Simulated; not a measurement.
```
CELL_PARAMETERS angstrom
     -0.03991     3.24002     3.32968
      3.24002    -0.03991     3.32968
      3.20011     3.20011     0.00000
ATOMIC_POSITIONS crystal
  Cd 0.99756 0.99756 0.00244
  Te 0.25244 0.25244 0.24756
```

Method: r2SCAN with spin-orbit coupling, rigid bands (plane waves, PAW). Condition of this run: uniaxial stress along [110] of 1 GPa (compression positive) (the target of the relaxation). How the cell was made: cell and atoms relaxed with r2SCAN, then loaded as said.

Task: Predict the hole conductivity mass (n e² τ/σ) at 300 K, by direction if it differs.

Result: 0.34 (x), 0.34 (y), 0.60 (z) mₑ, from the diagonal elements of σ at low doping. x and y are not principal axes: σ has a large xy element, and holes are much lighter along the load axis [110] than along the in-plane direction perpendicular to it.

Task: Predict the electron conductivity mass (n e² τ/σ) at 300 K, by direction if it differs.

Result: 0.095 mₑ.

Task: And the band gap?

Result: 0.87 eV at this level; semilocal functionals usually fall short of the measured gap.

Rigid bands, one relaxation time for all states, no polarons.

CdTe under load (space group Imm2) is the ordinary zinc-blende form (space group No. 216 when unloaded), strained elastically; the load lowers its symmetry.
